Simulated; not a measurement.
# Ru on the Ta site (Ru_Ta) in metastable rock-salt TaN

Level of theory: PBE, PAW (plane waves to 420 eV). A 2×2×2 supercell of 64 sites was used; the energies come from a 4×4×4 shifted sampling of its zone. The relaxation kept the symmetry of the starting site. Site at the start: the Ta site. These values are not converged in cell size to better than tenths of an eV.  Spin–orbit coupling is left out, which matters for these heavy elements. Each state is the lowest found from its start.

```csv
charge,moment (μB),point group,largest move off a lattice site (Å),above the lowest spin state (eV)
0,quenched,Oh,0.03,0.00
0,quenched,Oh,0.03,0.00
```

Point groups are those of the whole cell at tolerances of 0.03 and 0.1 Å ("near" where only the looser one holds); none is given for unsettled states.

Starting moments that weren't kept: charge 0 began with 1 μB and ended with 0.0; charge 0 began with 5 μB and ended with 0.0.

All states together cost very roughly 19 core-minutes.
